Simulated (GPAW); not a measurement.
Band structure of MnAs (P6_3/mmc, 4 atoms in the cell).

```
CELL_PARAMETERS angstrom
      1.86000    -3.22161     0.00000
      1.86000     3.22161     0.00000
      0.00000     0.00000     5.70000
ATOMIC_POSITIONS crystal
  Mn 0.00000 0.00000 0.50000
  Mn 0.00000 0.00000 0.00000
  As 0.33333 0.66667 0.25000
  As 0.66667 0.33333 0.75000
```
Moments meant for the start (each program seeds them in its own way; μB, in the order of the atoms Mn Mn As As): 3.5 3.5 0.0 0.0.

Method: PBE, GPAW PAW datasets PBE (gpaw-data 1.0.1) (plane waves; GPAW).

Settings: spinpol = true; mode = pw; ecut = 800 eV; xc = PBE; kpts = 5 5 3; mesh shift (steps) = 0 0 0; occupations.name = methfessel-paxton; occupations.width = 0.05 eV; occupations.order = 0; nbands = -10; symmetry.symmorphic = false; symmetry.tolerance = 0.0005; maxiter = 120; bandpath_npoints = 40.

The starting cell has typed, rounded lattice constants, without a prior relaxation at this level. The magnetic order is the one reached from the typed start; others were not searched systematically.

Levels in eV from the Fermi level, bands 20 to 27 of the first spin channel:
```json
[
 {"point": "Γ", "20": "-1.82", "21": "-0.44", "22": "0.56", "23": "0.56", "24": "1.50", "25": "2.91", "26": "2.91", "27": "3.80"},
 {"point": "M", "20": "-2.09", "21": "-2.08", "22": "-1.87", "23": "-1.61", "24": "-0.53", "25": "1.10", "26": "3.20", "27": "4.72"},
 {"point": "K", "20": "-2.03", "21": "-2.03", "22": "-1.65", "23": "-0.43", "24": "-0.43", "25": "0.31", "26": "0.31", "27": "2.90"},
 {"point": "A", "20": "-2.54", "21": "-1.02", "22": "-1.02", "23": "2.06", "24": "2.06", "25": "2.06", "26": "2.06", "27": "5.50"},
 {"point": "L", "20": "-2.26", "21": "-1.91", "22": "-1.91", "23": "0.50", "24": "0.50", "25": "1.34", "26": "1.34", "27": "4.07"},
 {"point": "H", "20": "-2.12", "21": "-1.51", "22": "-1.51", "23": "-1.47", "24": "-1.47", "25": "2.78", "26": "2.78", "27": "5.55"}
]
```

Bands cross the Fermi level along this path, so the cell is metallic at this level.

The net moment of the cell came out as 6.41 μB.
